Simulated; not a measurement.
**TiS2 with two functionals, S → Te**

Consider TiS2 in the CdI2 type structure (space group P-3m1, No. 164; a = 3.360 Å, c = 5.523 Å; layered, stacked along the Cartesian z axis).

(Cell as relaxed with PBE-D3(BJ).)

Levels (PAW, earlier PAW set): PBE-D3(BJ) (420 eV, no spin-orbit coupling); r2SCAN+rVV10 (500 eV, no spin-orbit coupling).

Each level relaxes its own structure.

```csv
base,PBE-D3(BJ),r2SCAN+rVV10
volume per atom,18.00 Å³,19.28 Å³
lattice parameter a,6.350 bohr,6.445 bohr
band gap,zero,0.13 eV
```

One thing is altered: full substitution S → Te, then cell and atoms are relaxed.

| quantity | PBE-D3(BJ) | r2SCAN+rVV10 |
|---|---|---|
| shortest interatomic distance | 5.193 bohr | 5.227 bohr |
| c/a ratio | 1.727 | 1.745 |

PBE-D3(BJ)'s shortest interatomic distance lies 0.0334 bohr below r2SCAN+rVV10's (0.6 %); PBE-D3(BJ)'s c/a ratio lies 0.018 below r2SCAN+rVV10's. Neither level is exact; r2SCAN+rVV10 is the comparison here, not a measurement.

Whether these cells are dynamically stable was not tested. The final runs are not spin-polarised. A zero or small gap of TiS2 can be the functional's error rather than a property of the material.
